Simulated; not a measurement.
Starting geometry of a relaxation of a model of amorphous Si14B14C14N28, as a machine-learned potential (CHGNet) left it. It is a model cell: composition and starting density were chosen by hand, and all elements were melted together.

```
BCN2Si
1.0
    9.48510     0.00000     0.00000
    0.00000     9.48510     0.00000
    0.00000     0.00000     9.48510
Si B C N
14 14 14 28
Direct
  0.18738   0.80293   0.07960
  0.34923   0.54298   0.29013
  0.89241   0.65583   0.73321
  0.42767   0.37414   0.51713
  0.42154   0.93815   0.89467
  0.70080   0.11862   0.79350
  0.93755   0.38482   0.45536
  0.29055   0.05569   0.09998
  0.36364   0.84250   0.57590
  0.19909   0.97624   0.33651
  0.58754   0.73597   0.37649
  0.82714   0.24291   0.15111
  0.90854   0.69319   0.02380
  0.63789   0.97465   0.18728
  0.29141   0.12360   0.55967
  0.09815   0.25833   0.24295
  0.78567   0.51794   0.24559
  0.08589   0.76498   0.49880
  0.54340   0.34859   0.22143
  0.68390   0.47112   0.06706
  0.96785   0.46762   0.86315
  0.86462   0.67469   0.44287
  0.87558   0.19880   0.95369
  0.83115   0.15795   0.35668
  0.58312   0.86615   0.66815
  0.80681   0.91972   0.83705
  0.44616   0.20868   0.74913
  0.44155   0.17813   0.00896
  0.50922   0.12377   0.86313
  0.16888   0.60162   0.04175
  0.83906   0.26795   0.57711
  0.50422   0.31753   0.06280
  0.47844   0.67523   0.22370
  0.83383   0.79929   0.33568
  0.20843   0.50189   0.15893
  0.89510   0.32275   0.84208
  0.64352   0.52204   0.65179
  0.04407   0.56311   0.96856
  0.28175   0.58864   0.47289
  0.81545   0.27035   0.72671
  0.96545   0.83857   0.27378
  0.49812   0.74466   0.10080
  0.70269   0.94292   0.72340
  0.06381   0.86239   0.37951
  0.94611   0.25995   0.30452
  0.28919   0.89377   0.20939
  0.78466   0.16827   0.49783
  0.70462   0.38447   0.20852
  0.24932   0.93210   0.95449
  0.53815   0.82854   0.51982
  0.17384   0.12774   0.23373
  0.83177   0.05681   0.90926
  0.45367   0.38469   0.33693
  0.70790   0.82949   0.28242
  0.57071   0.41577   0.98923
  0.54198   0.85837   0.04110
  0.99975   0.81902   0.13471
  0.28483   0.47651   0.54845
  0.56662   0.42584   0.61704
  0.85158   0.53400   0.38041
  0.44090   0.85142   0.74074
  0.39609   0.21427   0.60999
  0.75998   0.09794   0.23645
  0.77696   0.58932   0.10454
  0.23401   0.72057   0.52612
  0.27909   0.99245   0.50304
  0.96297   0.70150   0.56616
  0.86979   0.78494   0.86822
  0.14247   0.38979   0.18886
  0.71852   0.61978   0.68824
```

These are PBE, scalar-relativistic without spin-orbit coupling (plane waves to 420 eV, PAW) values and carry that method's errors. Sampling: the zone centre alone; Fermi-Dirac width 0.02 eV; no spin polarisation. The cell may change its shape at fixed volume.

Neighbours within Si-Si 2.60 Å, Si-B 2.28 Å, Si-C 2.19 Å, Si-N 2.14 Å, B-B 1.97 Å, B-C 1.87 Å, B-N 1.84 Å, C-C 1.78 Å, C-N 1.64 Å, N-N 1.70 Å count as bonded. Two cations that share two anions don't count as bonded, nor two that share one unless they lie closer than Si-Si 2.38 Å, Si-B 2.09 Å, Si-C 2.00 Å, B-B 1.80 Å, B-C 1.71 Å, C-C 1.63 Å.

### Question
What does the relaxation do?

### Answer
The energy falls by 90 meV/atom in 49 steps, and the largest force component goes from 2.74 to 0.024 eV/Å. The run converged. Stress components of up to 3.3 GPa stay. Mean coordination at one set of cut-offs (metal atoms count anions alone where O, N, F or Cl are present): Si 3.71 to 3.93, B 2.79 to 3.00, C 2.93 to 2.86, N 2.86 to 2.89. A later run seeded with moments lost them.

### Question
Which 12 atoms move most, and how (Å, apart from the cell's own change and a common shift)?

### Answer

```
atom     dx     dy     dz
----  -----  -----  -----
Si14   0.69  -0.13  -0.53
Si6   -0.14  -0.06  -0.74
N58    0.45   0.38   0.41
B28   -0.30   0.40  -0.42
N52   -0.26  -0.18   0.47
Si11   0.28  -0.29  -0.36
B17   -0.37   0.19   0.34
N54    0.32  -0.08  -0.40
B27   -0.42   0.01   0.30
N62   -0.40   0.24   0.20
N63   -0.49   0.02   0.13
B15    0.48  -0.12   0.07
```
